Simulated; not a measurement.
Consider Ta vacancy in Ta3N5 (Cmcm), charge state -5. Computed with PBE, PAW (plane waves to 420 eV).

Settings: 96 host sites, the relaxed PBE lattice, the Γ point alone, smearing 0.01 eV, spin-restricted, no image-charge correction. Static, classical nuclei. Spin-orbit coupling is left out. The charge state is imposed; whether it is stable for some Fermi level was not computed. Forms of the defect that were not tried may lie lower. The start lies 0.40 eV above the lowest site run (PBE).

Image 5 of the converged band (a nearby Ta atom hops onto the vacant site), 1.67 eV above the start, with the true forces in eV/Å:

```xyz
95
Lattice="11.705 0.000 0.000 0.000 10.305 0.000 0.000 0.000 10.339" Properties=species:S:1:pos:R:3:forces:R:3 pbc="T T T"
Ta     1.971     3.165     2.644    0.0655    0.0035    0.0086
Ta     5.849     3.158     2.508   -0.0108   -0.0425    0.0763
Ta     9.787     3.120     2.579    0.0057    0.0698   -0.1037
Ta    -0.073     2.036     7.933    0.5324    0.0959   -0.3940
Ta     3.763     2.064     7.600   -0.0181    0.0667    0.1794
Ta     7.772     2.052     7.769    0.1015    0.0736   -0.0251
Ta     3.981     1.418     4.538   -0.1289    0.0308    0.1900
Ta     7.865     1.407     4.533    0.0523   -0.0147    0.0560
Ta     0.321     1.490     5.006   -2.4114   -0.1632   -2.3194
Ta     5.837     3.738     5.769   -0.0028   -0.0460    0.0318
Ta     9.762     3.731     5.745    0.1081    0.0171    0.1768
Ta     1.954     3.849     9.745   -0.0199   -0.1601   -0.2328
Ta     5.802     3.776     9.635    0.0440    0.0110    0.0061
Ta     9.703     3.821     9.732    0.0823   -0.1154   -0.1268
Ta     0.021     1.410     0.727    0.0127   -0.0455   -0.1584
Ta     3.877     1.373     0.567    0.0025    0.0045    0.0114
Ta     7.791     1.416     0.640    0.0253   -0.0178   -0.0423
N      1.929     4.685     3.760    0.0042    0.0217   -0.0137
N      5.910     4.683     3.900    0.0019   -0.0164    0.0100
N      9.725     4.690     3.933    0.0100   -0.0363    0.0324
N     -0.111     0.397     6.577    0.4994    0.1936   -0.3220
N      3.966     0.459     6.340   -0.0029   -0.0040    0.0975
N      7.778     0.489     6.377    0.0522   -0.0034   -0.0015
N     -0.141     0.490     9.218    0.0800    0.0157   -0.0880
N      3.977     0.496     9.077    0.0105    0.0021    0.0560
N      7.825     0.500     9.102    0.0158    0.0204    0.0213
N      2.077     4.712     1.154   -0.0536   -0.1028   -0.0745
N      5.794     4.703     1.178    0.0342   -0.0124    0.0450
N      9.737     4.718     1.244    0.0259   -0.0343    0.0212
N     -0.109     3.081     6.020    0.1264    0.2021    0.2284
N      4.004     3.066     5.863   -0.0004   -0.0134    0.0376
N      7.815     3.140     5.913    0.0602   -0.0356   -0.0522
N      2.066     1.737     4.168   -0.2149    0.0901    0.4618
N      5.930     2.000     4.300    0.0211   -0.0903    0.0385
N      9.804     1.985     4.349    0.5157   -0.2844    0.1753
N      1.963     1.941     0.676   -0.0055   -0.0232    0.0513
N      5.841     2.011     0.657    0.0474   -0.0166    0.1124
N      9.746     1.994     0.742    0.0311    0.0208    0.0317
N     -0.009     3.291     9.583   -0.0604   -0.0737    0.0540
N      3.850     3.260     9.406    0.1502    0.0321    0.1760
N      7.774     3.235     9.598    0.0317   -0.0482    0.0546
N      1.859     2.217     7.698    0.2554    0.6279    1.0228
N      5.885     2.736     7.746    0.0835    0.0740    0.0085
N      9.671     2.739     7.825    0.0483    0.0392   -0.0121
N      0.017     2.657     2.453    0.0304   -0.1694    0.2256
N      3.960     2.523     2.493   -0.0385   -0.0199    0.1155
N      7.808     2.474     2.508    0.1296   -0.0063    0.1663
Ta     0.073     8.391     2.719   -0.0725   -0.1750   -0.1712
Ta     3.915     8.303     2.596   -0.0237   -0.0121   -0.0026
Ta     7.826     8.288     2.605   -0.0168   -0.0047   -0.0312
Ta     1.951     7.152     7.675    0.0414   -0.0193    0.0280
Ta     5.853     7.182     7.733   -0.0093    0.0073   -0.0028
Ta     9.756     7.170     7.757    0.0003    0.0334    0.0352
Ta     1.960     6.357     4.598    0.0356    0.0171    0.0126
Ta     5.848     6.510     4.526   -0.0139   -0.0264    0.0251
Ta     9.773     6.524     4.572   -0.0395   -0.0300   -0.0122
Ta     0.006     8.913     5.814    0.1136   -0.1085   -0.0159
Ta     3.897     8.917     5.745    0.0089    0.0806    0.0102
Ta     7.801     8.936     5.794    0.0116   -0.0014   -0.0078
Ta     0.005     8.924     9.760    0.0141    0.0922   -0.0646
Ta     3.907     8.963     9.661   -0.0300   -0.0153    0.0100
Ta     7.808     8.951     9.711    0.0040    0.0066   -0.0051
Ta     1.962     6.606     0.629    0.0093   -0.1399   -0.0003
Ta     5.858     6.570     0.609   -0.0154   -0.0305    0.0005
Ta     9.776     6.586     0.675   -0.0044   -0.0393   -0.0474
N      0.159     9.846     4.054   -0.4337    0.0687   -0.1027
N      4.061     9.792     3.922   -0.0744    0.0360    0.0156
N      7.859     9.830     3.935    0.0002    0.0314    0.0113
N      1.977     5.783     6.398    0.0286    0.0087    0.0019
N      5.818     5.636     6.370    0.0083   -0.0063    0.0000
N      9.766     5.635     6.397   -0.0212    0.0466   -0.0008
N      1.901     5.696     9.119   -0.0209   -0.0407   -0.0120
N      5.898     5.662     9.085    0.0143    0.0109    0.0106
N      9.702     5.672     9.129    0.0213   -0.0154    0.0177
N     -0.014     9.856     1.298    0.0220    0.0048    0.0146
N      3.916     9.854     1.213    0.0041   -0.0095    0.0221
N      7.755     9.846     1.222    0.0188   -0.0011    0.0156
N      1.966     8.531     6.014   -0.0008   -0.0504   -0.0329
N      5.876     8.336     5.929    0.0014    0.0185    0.0144
N      9.740     8.336     5.940    0.0362    0.0374    0.0470
N      0.016     7.086     4.430    0.0068    0.1093    0.0159
N      3.899     7.086     4.385    0.0180   -0.0220   -0.0122
N      7.811     7.120     4.387    0.0091    0.0154    0.0160
N      0.007     7.142     0.769    0.0107    0.0067    0.0827
N      3.923     7.152     0.744   -0.0070   -0.0257    0.0189
N      7.810     7.136     0.782    0.0076   -0.0109    0.0107
N      1.954     8.441     9.643   -0.0061   -0.0122   -0.0008
N      5.871     8.354     9.567    0.0028    0.0010    0.0073
N      9.741     8.355     9.600    0.0089   -0.0011    0.0102
N     -0.020     7.812     7.814    0.0093    0.0581   -0.0044
N      3.927     7.838     7.770   -0.0039   -0.0082    0.0094
N      7.808     7.862     7.759    0.0031    0.0018    0.0097
N      1.968     7.722     2.548   -0.0136   -0.0026    0.0187
N      5.868     7.619     2.569    0.0131    0.0334    0.0135
N      9.779     7.690     2.596   -0.0057   -0.0343    0.0079
```
